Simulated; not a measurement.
AlAs under load (space group F-43m), r2SCAN with spin-orbit coupling, rigid bands run with an electronic-structure code. Condition of this run: hydrostatic pressure 10 GPa (the target of the relaxation). Band gap 1.54 eV, N_c = 1.50e19 cm⁻³ and N_v = 2.46e19 cm⁻³ at 300 K, conductivity masses of 0.309 mₑ (electrons) and 0.568 mₑ (holes). Take k_BT = 0.02585 eV.

Task: Find the intrinsic carrier density and the intrinsic Fermi level.

Result: n_i = √(N_c N_v) exp(−E_g/2k_BT) = 1.92e19 × exp(−29.78) = 2.2e6 cm⁻³. The level lies (k_BT/2) ln(N_v/N_c) = 6 meV from mid-gap (positive towards the conduction band). Each 0.1 eV added to the gap lowers n_i by a factor of 6.9.

Task: What thermal injection velocity √(2k_BT/πm) limits a ballistic channel?

Result: 9.68e6 cm/s for electrons and 7.14e6 cm/s for holes, a ratio of √(m_h/m_e) = 1.36, for dilute carriers.

Task: What built-in voltage has an abrupt junction with N_A = 1e17 and N_D = 1e17 cm⁻³, all dopants ionised?

Result: V_bi = E_g/e − (k_BT/e) ln(N_c N_v/(N_A N_D)) = 1.54 − 0.02585 × 10.52 = 1.27 V, for the computed gap.

Rigid bands with the computed gap; masses take one relaxation time for all states.
